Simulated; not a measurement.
Results of PBE-D4 (plane waves, PAW) for Al₂O₃ (C2/m, No. 12, 10 atoms in the cell; start mp-7048; a measured phase of this formula has another space group).

Numerical settings: plane-wave cutoff 500 eV, 14×14×8 k mesh (along the axes of the cell as run), gaussian smearing 0.02 eV, scalar-relativistic PAW data made under PBE.

Cell (relaxed at this level):

Space group C2/m (No. 12); a = 11.8250 Å, b = 2.9219 Å, c = 5.6411 Å, α = 90.00°, β = 104.03°, γ = 90.00°

```json
[
 {"atom": "Al", "site": "4i", "symmetry": "m", "x": "0.0907", "y": "0.0000", "z": "0.7961"},
 {"atom": "Al", "site": "4i", "symmetry": "m", "x": "0.1581", "y": "0.5000", "z": "0.3167"},
 {"atom": "O", "site": "4i", "symmetry": "m", "x": "0.1620", "y": "0.0000", "z": "0.1090"},
 {"atom": "O", "site": "4i", "symmetry": "m", "x": "0.4951", "y": "0.0000", "z": "0.2565"},
 {"atom": "O", "site": "4i", "symmetry": "m", "x": "0.1731", "y": "0.0000", "z": "0.5660"}
]
```
(The calculation used a cell of 10 atoms; values per cell refer to that cell.)

Problem. Predict the band gap.

Solution. 
- band gap = 4.64 eV (on the SCF k mesh)

Note: the relaxation could not lower the start's symmetry, so the cell can be a saddle point above a distorted one.

Computed values are for the static lattice.

Computing time: about 8 core-minutes (a rough figure).

A start named mp-… is a Materials Project structure, which need not be a measured phase.

The program is a code for electronic structure.
